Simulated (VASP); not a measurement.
# Sr: stress against strain

Sr (fcc, Fm-3m, 54.500 Å³/atom and stress up to 0.01 GPa in the relaxed cell, cube axes along x, y and z) under a strain ε along a cube axis (axis z), the other axes held. PBE in VASP (plane waves, PAW), 480 eV, 12×12×12 Γ-centred mesh, Gaussian smearing 0.05 eV. Stress is positive for a compressed cell.

Here s stands for strain and y for stress zz.

```csv
strain (%),stress zz (GPa)
-1.50,0.21
-1.00,0.14
-0.50,0.06
0.00,0.00
0.50,-0.07
1.00,-0.14
1.50,-0.20
3.00,?
```

Q: Using a straight line, estimate the missing y at s = 3.00 from the other rows, showing the fit.

A: Means: s 0, y 0.000. About the means, the sum of products is -0.96000 and the sum of squares of s is 7.0000; the slope is their ratio. Least squares gives y = 0.000 - 0.1371·s. Residuals (row less fit): 0.004, 0.003, -0.009, 0.000, -0.001, -0.003, 0.006; standard error 0.005 (degrees of freedom: 5). The slope gives the elastic constant C11 = about 14 GPa. At the withheld row, y = 0.000 - 0.1371 × 3.0 = -0.411 GPa. The calculation gives -0.40 GPa, 0.011 GPa above the prediction (1.8 % of the range of y in the table). The row lies outside the fitted rows, so this is an extrapolation. The scatter of the fitted rows lies at the last printed digit.

In a metal these values are sensitive to mesh and smearing; energies are taken to zero smearing, stresses follow the free energy. Rows are the converged runs of the series near zero and its far end, less any whose ions stayed unrelaxed beside relaxed ones; series whose fitted rows scatter by over a few per cent of the range, as at a crossing or softening among them, aren't shown in this form. Most that stay on the fit to the last digits aren't either.
